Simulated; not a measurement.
# Pt: response to strain

The reference is Pt in the fcc (Cu type) structure (space group Fm-3m, No. 225; relaxed with 0.1 eV smearing).

```
CELL_PARAMETERS angstrom
      0.00000     1.98603     1.98603
      1.98603     0.00000     1.98603
      1.98603     1.98603     0.00000
ATOMIC_POSITIONS crystal
  Pt 0.00000 0.00000 0.00000
```

Cartesian axes are those of the cell as printed.

Strains are applied to the cell and any free atomic positions relax.

Calculations: DFT with PBE, PAW potentials and a 420 eV plane-wave cutoff, no spin-orbit coupling.

Candidates:
(a) isotropic strain −3.60 %
(b) uniaxial strain ε_xx = −3.09 %
(c) strain tensor (xx, yy, zz, yz, xz, xy) = (−0.88, −0.32, +0.72, +1.28, +0.49, −0.39) %

Notes on the quantities. energy relative to the base: free energy F.

Q: Order them by energy relative to the base, highest first.

A: (a) isotropic strain −3.60 % (+165 meV/atom), (b) uniaxial strain ε_xx = −3.09 % (+15 meV/atom), (c) strain tensor (xx, yy, zz, yz, xz, xy) = (−0.88, −0.32, +0.72, +1.28, +0.49, −0.39) % (+3.5 meV/atom)

Stability against distortions was not tested. The final runs are not spin-polarised.
